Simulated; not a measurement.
## Several settings converged on a (001) slab of MoS2 (cut from a parent of space group no. 194; 6 atoms in the cell)

```yaml
crystal:
  lattice:
    - [3.14420, 0.00000, 0.00000]
    - [-1.57210, 2.72296, 0.00000]
    - [0.00000, 0.00000, 23.27670]
  atoms:
    - { symbol: Mo, position: [0.66667, 0.33333, 0.63145] }
    - { symbol: Mo, position: [0.33333, 0.66667, 0.36855] }
    - { symbol: S, position: [0.66667, 0.33333, 0.43638] }
    - { symbol: S, position: [0.33333, 0.66667, 0.69927] }
    - { symbol: S, position: [0.33333, 0.66667, 0.56362] }
    - { symbol: S, position: [0.66667, 0.33333, 0.30073] }
```

Base method: PBE, PAW files (plane waves).

Base settings: basis.ecutwfc = 30.9 Ry; kpoints.mp_grid.grid = 8 8 1; hamiltonian.xc = pbe; hamiltonian.pseudopotentials = {kind: paw} (the program's default PAW files); scf.occupations.method = fermi_dirac; scf.occupations.width = 0.0007 Ry.

The count of work is k-points × plane waves × bands × iterations; it is no time. 

**The vacuum**

The mesh stays at the base's, so the ladder's end is converged at best in this setting alone.

Only quantities that move along the ladder and can be compared are tabulated.

| vacuum between outermost atoms (Å) | free energy less the last step's (meV/atom) | largest difference of a force vector from the last step's (eV/Å) | count of work / last |
|---|---|---|---|
| 3.0 | 13.68 | 0.155 | 0.25 |
| 4.0 | 1.02 | 0.009 | 0.34 |
| 5.0 | -0.06 | 0.002 | 0.36 |
| 6.0 | -0.04 | 0.001 | 0.39 |
| 7.0 | 0.00 | 0.000 | 0.41 |
| 8.0 | 0.00 | 0.000 | 0.44 |
| 10.0 | 0.00 | 0.000 | 0.49 |
| 12.0 | 0.00 | 0.000 | 0.54 |
| 14.0 | 0.00 | 0.000 | 0.59 |
| 17.0 | 0.00 | 0.000 | 0.67 |
| 20.0 | 0.00 | 0.000 | 0.74 |
| 25.0 | 0.00 | 0.001 | 0.87 |
| 30.0 | 0.00 | 0.000 | 1.0 |

Smallest vacuum between outermost atoms (Å) that holds the free energy within 2 meV/atom of the last step, with all finer ones: 4.0, at 0.34 of the last step's count of work; the step before is off by 14 meV/atom.

Smallest vacuum between outermost atoms (Å) that holds the forces within 0.005 eV/Å of the last step, with all finer ones: 5.0, at 0.36 of the last step's count of work; the step before is off by 0.009 eV/Å.

**The k-point mesh**

Only quantities that move along the ladder and can be compared are tabulated.

| kpoints.mp_grid.grid | free energy less the last step's (meV/atom) | largest difference of a force vector from the last step's (eV/Å) | count of work / last |
|---|---|---|---|
| 2 2 1 | 268.99 | 0.493 | 0.036 |
| 3 3 1 | -3.11 | 0.221 | 0.054 |
| 4 4 1 | -19.19 | 0.046 | 0.071 |
| 5 5 1 | 0.20 | 0.009 | 0.081 |
| 6 6 1 | 0.20 | 0.004 | 0.14 |
| 8 8 1 | 0.07 | 0.000 | 0.16 |
| 9 9 1 | 0.02 | 0.000 | 0.21 |
| 10 10 1 | -0.01 | 0.000 | 0.25 |
| 12 12 1 | 0.00 | 0.000 | 0.34 |
| 14 14 1 | 0.00 | 0.000 | 0.43 |
| 16 16 1 | 0.00 | 0.000 | 0.54 |
| 19 19 1 | 0.00 | 0.000 | 0.71 |
| 23 23 1 | 0.00 | 0.000 | 1.0 |

Coarsest kpoints.mp_grid.grid that holds the free energy within 0.5 meV/atom of the last step, with all finer ones: 5 5 1, at 0.081 of the last step's count of work; the step before is off by 19 meV/atom.

Coarsest kpoints.mp_grid.grid that holds the forces within 0.01 eV/Å of the last step, with all finer ones: 5 5 1, at 0.081 of the last step's count of work; the step before is off by 0.046 eV/Å.

**The plane-wave cutoff**

The mesh stays at the base's, so the ladder's end is converged at best in this setting alone.

Only quantities that move along the ladder and can be compared are tabulated.

```tsv
basis.ecutwfc	free energy less the last step's (meV/atom)	largest difference of a force vector from the last step's (eV/Å)	count of work / last
15.4 Ry	900.25	0.129	0.14
18.4 Ry	210.48	0.039	0.17
21.7 Ry	32.81	0.023	0.21
26.1 Ry	2.72	0.004	0.27
30.9 Ry	0.76	0.001	0.35
37.1 Ry	0.19	0.000	0.46
46.3 Ry	0.05	0.000	0.65
61.7 Ry	0.00	0.000	1.0
```

Coarsest basis.ecutwfc that holds the free energy within 5 meV/atom of the last step, with all finer ones: 26.1 Ry, at 0.27 of the last step's count of work; the step before is off by 33 meV/atom.

Coarsest basis.ecutwfc that holds the forces within 0.01 eV/Å of the last step, with all finer ones: 26.1 Ry, at 0.27 of the last step's count of work; the step before is off by 0.023 eV/Å.

On the base run: the starting cell has typed, rounded lattice constants, without a prior relaxation at this level. The slab is cut from that crystal, and its faces are unrelaxed. Its lattice was rescaled by up to half a per cent. Spin polarisation is off.

Left out of this page: 1 run of the series outside the window shown, repeating another row's setting, or not comparable.

Keys are those of the program.
